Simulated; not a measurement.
Worked calculations on one periodic cell of amorphous germanium oxide (Ge40O80): Ge40O80, 120 atoms, volume 1910.6 Å³, made by a melt-quench on the CHGNet potential and relaxed with DFT. O atoms were pushed apart under 1.9 Å during the dynamics, to hinder bonds among them. It is a model cell: composition and starting density were chosen by hand, and all elements were melted together. Cycles of charging were run to anneal it. The numbers are results of PBE, scalar-relativistic without spin-orbit coupling (plane waves to 420 eV, PAW), not measurements. Sampling: a 2×2×2 Γ-centred mesh; Fermi-Dirac width 0.02 eV; no spin polarisation. Its volume was relaxed, its shape was held as a cube, and it stands at a mean pressure of 0.2 GPa with stress components up to 1.0 GPa; the relaxation ran on the zone centre alone. Its density went from a set 3.90 to 3.64 g/cm³. The cell is small and was quenched far faster than a real film, so it is one sample of the glass.

Total energies at the same level (extrapolated to zero smearing): the glass cell -217176.543 eV at 0.2 GPa; quartz-type GeO2, relaxed, -16289.0375 eV for 9 atoms.

Problem. How much energy would crystallisation to that phase release at 0 K?

Solution. Per atom: -217176.543/120 − (-16289.0375/9) = -1809.8045 − (-1809.8931) = +0.0886 eV. A formula unit has 3 atoms, so this is 3 × 0.0886 = 0.266 eV, or 26 kJ/mol (1 eV = 96.485 kJ/mol). Read it as an upper bound for a slowly cooled glass; no measured value is set beside it.

Problem. Count formal charges (Ge +4, O -2). What does the count lead one to expect at the Fermi level, and what does the calculation give?

Solution. 40 × (+4) + 80 × (-2) = 0. The charges balance, so the anion-derived valence states can be full and a gap can open. On this mesh the highest filled and lowest empty level lie 2.47 eV apart, the PBE gap of this cell, with a localised state at one edge or both.

Four energies for an added electron at PBE on the zone centre alone (charged cells in a uniform background, spin-polarised): neutral at the neutral geometry -217176.466 eV; charged at the neutral geometry -217171.472 eV; charged and relaxed -217171.528 eV; neutral at the charged geometry -217176.400 eV.

Problem. Find the two relaxation energies and their sum, the reorganisation energy.

Solution. On charging: -217171.472 − (-217171.528) = 0.056 eV. On discharging: -217176.400 − (-217176.466) = 0.066 eV. The sum is 0.122 eV. The carrier's level spreads over 60 of the 120 atoms' worth, more than a fifth of the atoms or a third of the atoms of its main element (six at least), and the sum is small, so it counts as a band carrier, whose relaxation energy shrinks as the cell grows. PBE's self-interaction favours spread-out carriers, so a hybrid can localise more.

Four energies for a hole at PBE on the zone centre alone (charged cells in a uniform background, spin-polarised): neutral at the neutral geometry -217176.466 eV; charged at the neutral geometry -217178.774 eV; charged and relaxed -217178.938 eV; neutral at the charged geometry -217175.835 eV.

Problem. Find the two relaxation energies and their sum, the reorganisation energy.

Solution. On charging: -217178.774 − (-217178.938) = 0.164 eV. On discharging: -217175.835 − (-217176.466) = 0.631 eV. The sum is 0.795 eV. The carrier's level spreads over 5 of the 120 atoms' worth, so it counts as localised, most on one O atom with neighbours Ge 1.77 Å, Ge 1.78 Å (neutral geometry). The values are uncorrected: the image energy of a point charge in this cell, 2.84 × 14.40 / (2 × 12.4) = 1.6 eV before screening, is screened by electrons alone at the fixed geometry and by ions too after relaxing, and the carrier can be spread before it relaxes, so the charging term can be off by up to that value times 1/ε∞, some tenths of an eV. The discharging term compares two neutral cells, so it has no image energy of its own and is touched only through the geometry that the charged cell relaxed to. PBE's self-interaction favours spread-out carriers, so a hybrid can localise more.
